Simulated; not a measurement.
The reference is LiH in the rock salt structure (space group Fm-3m, No. 225; a = 4.007 Å). Axes: x, y, z lie along the cube axes.

Calculations: PBE, PAW, 420 eV (no spin-orbit coupling).

Base values:

The smallest direct gap comes out as 2.98 eV and the band gap comes out as 2.98 eV.

The change: a free-standing slab of 3 layers (6 atoms, 2 a layer) is cut normal to the z axis, with 15 Å of vacuum and the in-plane cell held at bulk.

**Question.** Predict the new smallest direct gap, excess energy per area of both faces, band gap, change of the spacing d12 from its bulk value of 2.004 Å and gap character.

**Answer.** The smallest direct gap rises by 0.15 eV (2.98 eV → 3.13 eV); the excess energy per area of both faces (slab less bulk energy over the cell's area: twice a surface energy) is 0.65 J/m²; the band gap shrinks by 0.73 eV, from 2.98 eV to 2.25 eV; the change of the spacing d12 from its bulk value of 2.004 Å comes out as -1.4 %; the gap character is indirect, M → Γ.

The excess energy carries the mismatch between the slab's and the bulk's meshes. Stability against distortions was not tested. k-point labels follow each cell's own Brillouin zone.
